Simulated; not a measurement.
Step 4 of the relaxation of B interstitial in epsilon TaN, charge 0: positions (Å) and forces (eV/Å). All values below come from PBE, PAW (plane waves to 420 eV). 4×4×4 Γ-centred k-points, no spin polarisation. The relaxation began from host sites. No random moves were made, so the site's symmetry is held. Other starts of this defect can end lower.

```
73
Lattice="10.4545 0.0000 0.0000 -5.2273 9.0539 0.0000 0.0000 0.0000 8.7642" Properties=species:S:1:pos:R:3:forces:R:3 pbc="T T T"
Ta    -0.0076    -0.0131    -0.0035    0.0183    0.0318    0.0066
Ta    -0.2053     2.9621     1.4607   -0.0915    0.0585    0.0000
Ta     2.6679     1.3033     1.4607    0.0964   -0.0500    0.0000
N     -1.0569     1.7542    -0.0342   -0.0156   -0.0146   -0.0022
N      2.0476    -0.0382    -0.0342   -0.0049   -0.0208   -0.0022
N      1.6152     2.7976     0.1142   -0.1575   -0.2727   -0.3305
Ta    -0.0076    -0.0131     2.9249    0.0183    0.0318   -0.0066
Ta    -0.0050     3.0282     4.3782    0.0079    0.0010   -0.1046
Ta     2.6250     1.5098     4.3782   -0.0031    0.0073   -0.1046
N     -1.0569     1.7542     2.9556   -0.0156   -0.0146    0.0022
N      2.0476    -0.0382     2.9556   -0.0049   -0.0208    0.0022
N      1.6152     2.7976     2.8072   -0.1575   -0.2727    0.3305
Ta     0.0036     0.0062     5.8428   -0.0185   -0.0320    0.0000
Ta    -0.0050     3.0282     7.3074    0.0079    0.0010    0.1046
Ta     2.6250     1.5098     7.3074   -0.0031    0.0073    0.1046
N     -1.0212     1.7782     5.8428    0.0175    0.0363    0.0000
N      2.0506     0.0048     5.8428    0.0227    0.0333    0.0000
N      1.5942     2.7613     5.8428    0.0263    0.0456    0.0000
Ta    -2.6140     4.5213    -0.0060   -0.0287   -0.0177    0.0189
Ta    -2.6190     7.4908     1.4607   -0.0292    0.0749    0.0000
Ta    -0.0310     6.0437     1.4607    0.0490   -0.0289    0.0000
N     -3.6373     6.2940    -0.0075   -0.0002   -0.0211    0.0164
N     -0.5656     4.5277    -0.0003   -0.0079    0.0172   -0.0479
N     -1.0289     7.2703    -0.0030   -0.0045   -0.0065   -0.0026
Ta    -2.6140     4.5213     2.9274   -0.0287   -0.0177   -0.0189
Ta    -2.6132     7.5343     4.3895   -0.0047    0.0014   -0.0055
Ta    -0.0035     6.0458     4.3855    0.0088   -0.0252   -0.0088
N     -3.6373     6.2940     2.9289   -0.0002   -0.0211   -0.0164
N     -0.5656     4.5277     2.9217   -0.0079    0.0172    0.0479
N     -1.0289     7.2703     2.9244   -0.0045   -0.0065    0.0026
Ta    -2.6096     4.5218     5.8428    0.0747    0.0011    0.0000
Ta    -2.6132     7.5343     7.2962   -0.0047    0.0014    0.0055
Ta    -0.0035     6.0458     7.3001    0.0088   -0.0252    0.0088
N     -3.6338     6.3010     5.8428    0.0115    0.0113    0.0000
N     -0.5563     4.5237     5.8428    0.0159   -0.0082    0.0000
N     -1.0297     7.2768     5.8428    0.0178    0.0095    0.0000
Ta     5.2226    -0.0031    -0.0060   -0.0009   -0.0337    0.0189
Ta     5.2495     2.9950     1.4607   -0.0495    0.0280    0.0000
Ta     7.7967     1.4773     1.4607    0.0794    0.0122    0.0000
N      4.2039     1.7740    -0.0003    0.0188    0.0018   -0.0479
N      7.2694    -0.0030    -0.0075   -0.0182   -0.0108    0.0164
N      6.8107     2.7441    -0.0030   -0.0034   -0.0071   -0.0026
Ta     5.2226    -0.0031     2.9274   -0.0009   -0.0337   -0.0189
Ta     5.2376     3.0199     4.3855   -0.0262   -0.0050   -0.0088
Ta     7.8315     1.5040     4.3895    0.0035   -0.0034   -0.0055
N      4.2039     1.7740     2.9217    0.0188    0.0018    0.0479
N      7.2694    -0.0030     2.9289   -0.0182   -0.0108   -0.0164
N      6.8107     2.7441     2.9244   -0.0034   -0.0071    0.0026
Ta     5.2208     0.0010     5.8428   -0.0364    0.0653    0.0000
Ta     5.2376     3.0199     7.3001   -0.0262   -0.0050    0.0088
Ta     7.8315     1.5040     7.2962    0.0035   -0.0034    0.0055
N      4.1958     1.7801     5.8428   -0.0151    0.0096    0.0000
N      7.2737     0.0035     5.8428    0.0040    0.0156    0.0000
N      6.8167     2.7466     5.8428   -0.0007    0.0202    0.0000
Ta     2.6875     4.6549    -0.1119    0.0664    0.1149    0.1440
Ta     2.6102     7.5518     1.4607    0.0242   -0.0040    0.0000
Ta     5.2349     6.0364     1.4607   -0.0155    0.0189    0.0000
N      1.5758     6.3376    -0.0090    0.0007    0.0055    0.0283
N      4.7006     4.5335    -0.0090    0.0044    0.0034    0.0283
N      4.1964     7.2683    -0.0055    0.0106    0.0184    0.0112
Ta     2.6875     4.6549     3.0333    0.0664    0.1149   -0.1440
Ta     2.6141     7.5600     4.3896    0.0065   -0.0188    0.0065
Ta     5.2401     6.0439     4.3896   -0.0196   -0.0037    0.0065
N      1.5758     6.3376     2.9304    0.0007    0.0055   -0.0283
N      4.7006     4.5335     2.9304    0.0044    0.0034   -0.0283
N      4.1964     7.2683     2.9269    0.0106    0.0184   -0.0112
Ta     2.6261     4.5486     5.8428   -0.0311   -0.0539    0.0000
Ta     2.6141     7.5600     7.2960    0.0065   -0.0188   -0.0065
Ta     5.2401     6.0439     7.2960   -0.0196   -0.0037   -0.0065
N      1.5813     6.3215     5.8428   -0.0109    0.0131    0.0000
N      4.6839     4.5301     5.8428    0.0168   -0.0029    0.0000
N      4.2052     7.2836     5.8428   -0.0027   -0.0047    0.0000
B      1.9672     3.4073     1.4607    0.1432    0.2481    0.0000
```

The cell's energy here lies 0.013 eV above the relaxed end, reached after 6 steps.
